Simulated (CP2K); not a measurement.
Short convergence ladders for GaAs (R3m, 2 atoms in the cell)

```
GaAs
1.0
    4.01513     0.00000     0.00000
    2.00757     3.47720     0.00000
    2.00757     1.15907     3.27834
Ga As
1 1
Cartesian
  0.04083   0.02357   0.01667
  2.00756   1.15907   0.81958
```

Base method: PBEsol, GPW, DZVP-MOLOPT-SR-GTH basis, GTH-PBE potentials (GTH_POTENTIALS) (CP2K 2026.2).

Base settings: CUTOFF = 600 Ry; REL_CUTOFF = 50 Ry; SMEAR/METHOD = FERMI_DIRAC; ELECTRONIC_TEMPERATURE = 232.09 K; KPOINTS/SCHEME = MONKHORST-PACK 3 3 3; XC_FUNCTIONAL = PBE:PBESOL; Ga/BASIS_SET = DZVP-MOLOPT-SR-GTH-q13; Ga/POTENTIAL = GTH-PBE-q13; As/BASIS_SET = DZVP-MOLOPT-SR-GTH-q5; As/POTENTIAL = GTH-PBE-q5.

**The setting basis**

Level: DFT PBEsol, GPW, GTH-PBE potentials, taken from GTH_POTENTIALS for the MOLOPT-SR sets and from POTENTIAL_UZH for the MOLOPT-PBE sets.

Moved along: Ga/BASIS_SET, As/BASIS_SET, and with them the potential file, so steps between the two families need not come from the basis alone.

The second cell is the first with its lattice scaled by 0.98.

The mesh stays at the base's, so the ladder's end is converged at best in this setting alone.

The sets are ordered by size and need not be nested.

Only quantities that move along the ladder and can be compared are tabulated; the gap is left out on so coarse a mesh.

```csv
basis (functions),energy of the compressed cell less the first (meV/atom),pressure (GPa),largest difference of a force vector from the last step's (eV/Å)
SZV-MOLOPT-SR-GTH-q13; SZV-MOLOPT-SR-GTH-q5 (13),60.91,4.37,0.169
DZVP-MOLOPT-PBE-GTH-q13; DZVP-MOLOPT-PBE-GTH-q5 (38),39.57,2.26,0.014
DZVP-MOLOPT-SR-GTH-q13; DZVP-MOLOPT-SR-GTH-q5 (38),40.81,2.38,0.023
TZVP-MOLOPT-PBE-GTH-q13; TZVP-MOLOPT-PBE-GTH-q5 (51),38.16,2.12,0.009
TZVP-MOLOPT-SR-GTH-q13; TZVP-MOLOPT-SR-GTH-q5 (51),39.45,2.27,0.012
TZV2P-MOLOPT-SR-GTH-q13; TZV2P-MOLOPT-SR-GTH-q5 (63),38.60,2.18,0.009
TZV2P-MOLOPT-PBE-GTH-q13; TZV2P-MOLOPT-PBE-GTH-q5 (70),36.40,1.95,0.000
```

Coarsest basis (functions) that holds the energy of the compressed cell less the first within 2 meV/atom: not settled: the last two steps still differ by 2.2 meV/atom, over half the tolerance, so the ladder does not show it.

Coarsest basis (functions) that holds the pressure within 1 GPa of the last step, with all finer ones: DZVP-MOLOPT-PBE-GTH-q13; DZVP-MOLOPT-PBE-GTH-q5 (38); the step before is off by 2.4 GPa.

**The setting eps default**

The mesh stays at the base's, so the ladder's end is converged at best in this setting alone.

Only quantities that move along the ladder and can be compared are tabulated; the gap is left out on so coarse a mesh.

```csv
EPS_DEFAULT,free energy less the last step's (meV/atom)
1e-07,0.92
1e-08,0.09
1e-10,0.00
1e-11,0.00
1e-12,0.00
1e-14,0.00
```

Coarsest EPS_DEFAULT that holds the free energy within 0.5 meV/atom of the last step, with all finer ones: 1e-08; the step before is off by 0.92 meV/atom.

On the base run: the starting cell has typed, rounded lattice constants, without a prior relaxation at this level. Its lattice was rescaled by up to half a per cent. One atom was moved a little off its site on purpose. Values carry the incompleteness of an atom-centred basis. The potentials were made for another functional than the one used.

Left out of this page: 2 runs of the series failed or unconverged.
